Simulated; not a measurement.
Worked sum: formation energy of BP (zinc blende, F-43m) from the elements

This concerns the formation energy of BP (zinc blende, F-43m) from the elements. Reaction: B (R-3m) + P (black phosphorus) → BP (zinc blende). A negative value means that the right-hand side lies lower. The value is per atom of the solid.

BP (zinc blende, F-43m), 2 atoms in the cell. Conventional cell: a = 4.507 Å, b = 4.507 Å, c = 4.507 Å, α = 90.00°, β = 90.00°, γ = 90.00°.

Setting: static, neutral cells (PAW) whose structures rest at the PBE+D3(BJ) level. The program runs with its PAW set soft_1. Other levels take these structures, unless marked own geometry. The lattices are those relaxed with PBE+D3(BJ), so at other levels the solids can be strained, which adds to the spread. A dispersion term (D3(BJ), or D4 for r2SCAN) was computed beside these levels and is taken off wherever the name lacks it.

Total energies of the cells in eV, at zero smearing width. They compare only within one column; the weights balance every element.

| cell | atoms | weight | PBE | r2SCAN+D4 (own geometry) |
|---|---|---|---|---|
| BP (zinc blende) | 2 | +12 | -912.43939 | -916.95708 |
| B (R-3m) | 12 | −1 | -1870.96419 | -1879.73411 |
| P (black phosphorus) | 4 | −3 | -3022.56188 | -3037.21979 |

PBE: 12 × (-912.43939) − (-1870.96419) − 3 × (-3022.56188) = -10.623 eV; dividing by 24 atoms gives -0.44 eV/atom.

r2SCAN+D4 (own geometry): 12 × (-916.95708) − (-1879.73411) − 3 × (-3037.21979) = -12.091 eV; dividing by 24 atoms gives -0.50 eV/atom.

What follows from the PBE value: A formula unit of BP has 2 atoms, so it forms with -0.4426 × 2 = -0.885 eV, or -85.4 kJ/mol at 96.485 kJ/mol per eV.
